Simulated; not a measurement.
Start of a relaxation of (Ru,Ta) alloy cell RuTa (hexagonal close-packed start), prepared with a machine-learned potential:

```xyz
16
Lattice="0.0000 -5.3554 -4.5124 0.0000 5.3554 -4.5124 5.3603 0.0000 4.5124" Properties=species:S:1:pos:R:3 pbc="T T T"
Ta     1.2909    -0.5146    -3.3843
Ru     5.3062     1.8352     1.1281
Ru     5.3062    -3.5201     1.1281
Ru     4.0744    -0.8425     1.1281
Ta     2.7293     2.1631    -3.3843
Ta     2.7293    -3.1922    -3.3843
Ta     1.2909     4.8408    -3.3843
Ru     4.0744    -0.8425    -3.3843
Ru     2.6260    -1.8352    -1.1281
Ru     1.3942     0.8425    -1.1281
Ru     1.3942     0.8425    -5.6405
Ta     0.0492     3.1922    -5.6405
Ta     3.9711     0.5146    -1.1281
Ta     3.9711    -4.8408    -1.1281
Ru     2.6260     3.5201    -1.1281
Ta     0.0492    -2.1631    -5.6405
```

Method: PBE (plane waves to 420 eV, PAW). Scalar-relativistic, without spin–orbit coupling; the runs are not spin-polarised. Its k-point mesh 6×6×6, Fermi–Dirac width 0.05 eV.

Held fixed: nothing of the cell; free forces relaxed under 0.03 eV/Å.

### Question
What does it relax into, and how much energy is released?

### Answer
The energy falls by 0.296 eV, and the end has space group Pnma, which the start had and the run cannot lower.

```xyz
16
Lattice="0.0000 -5.3647 -4.4597 0.0000 5.3647 -4.4597 5.4238 0.0000 4.4597" Properties=species:S:1:pos:R:3 pbc="T T T"
Ta     1.3428    -0.5521    -3.3448
Ru     5.2870     1.7692     1.1149
Ru     5.2870    -3.5955     1.1149
Ru     4.2046    -0.9132     1.1149
Ta     2.7250     2.1303    -3.3448
Ta     2.7250    -3.2345    -3.3448
Ta     1.3428     4.8126    -3.3448
Ru     4.2046    -0.9132    -3.3448
Ru     2.5751    -1.7692    -1.1149
Ru     1.4927     0.9132    -1.1149
Ru     1.4927     0.9132    -5.5746
Ta     0.0131     3.2345    -5.5746
Ta     4.0547     0.5521    -1.1149
Ta     4.0547    -4.8126    -1.1149
Ru     2.5751     3.5955    -1.1149
Ta     0.0131    -2.1303    -5.5746
```
